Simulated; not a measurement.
Start of a relaxation of (AlP)8/(GaP)4 zinc blende (001) superlattice on GaAs:

```
CELL_PARAMETERS angstrom
      4.06417     0.00000     0.00000
      0.00000     4.06417     0.00000
      0.00000     0.00000    32.00608
ATOMIC_POSITIONS crystal
  Al 0.00000 0.00000 0.00000
  P  0.50000 0.00000 0.04167
  Al 0.50000 0.50000 0.08333
  P  0.00000 0.50000 0.12500
  Al 0.00000 0.00000 0.16667
  P  0.50000 0.00000 0.20833
  Al 0.50000 0.50000 0.25000
  P  0.00000 0.50000 0.29167
  Al 0.00000 0.00000 0.33333
  P  0.50000 0.00000 0.37500
  Al 0.50000 0.50000 0.41667
  P  0.00000 0.50000 0.45833
  Al 0.00000 0.00000 0.50000
  P  0.50000 0.00000 0.54167
  Al 0.50000 0.50000 0.58333
  P  0.00000 0.50000 0.62500
  Ga 0.00000 0.00000 0.66667
  P  0.50000 0.00000 0.70833
  Ga 0.50000 0.50000 0.75000
  P  0.00000 0.50000 0.79167
  Ga 0.00000 0.00000 0.83333
  P  0.50000 0.00000 0.87500
  Ga 0.50000 0.50000 0.91667
  P  0.00000 0.50000 0.95833
```

The numbers are results of PBE (plane waves to 420 eV, PAW), not measurements. No spin–orbit coupling. Its k-point mesh 6×6×1, Fermi–Dirac width 0.01 eV.

Held fixed: cell quantities a, b, angles; free forces relaxed under 0.02 eV/Å.

What does it relax into, and how much energy is released?

The energy falls by 0.025 eV, and the end has space group P-4m2, which the start had and the run cannot lower.

```
CELL_PARAMETERS angstrom
      4.06417     0.00000     0.00000
      0.00000     4.06417     0.00000
      0.00000     0.00000    31.63819
ATOMIC_POSITIONS crystal
  Al 0.00000 0.00000 0.00068
  P  0.50000 0.00000 0.04218
  Al 0.50000 0.50000 0.08374
  P  0.00000 0.50000 0.12532
  Al 0.00000 0.00000 0.16690
  P  0.50000 0.00000 0.20849
  Al 0.50000 0.50000 0.25008
  P  0.00000 0.50000 0.29167
  Al 0.00000 0.00000 0.33326
  P  0.50000 0.00000 0.37485
  Al 0.50000 0.50000 0.41643
  P  0.00000 0.50000 0.45801
  Al 0.00000 0.00000 0.49959
  P  0.50000 0.00000 0.54115
  Al 0.50000 0.50000 0.58266
  P  0.00000 0.50000 0.62401
  Ga 0.00000 0.00000 0.66607
  P  0.50000 0.00000 0.70798
  Ga 0.50000 0.50000 0.74982
  P  0.00000 0.50000 0.79167
  Ga 0.00000 0.00000 0.83351
  P  0.50000 0.00000 0.87535
  Ga 0.50000 0.50000 0.91726
  P  0.00000 0.50000 0.95932
```
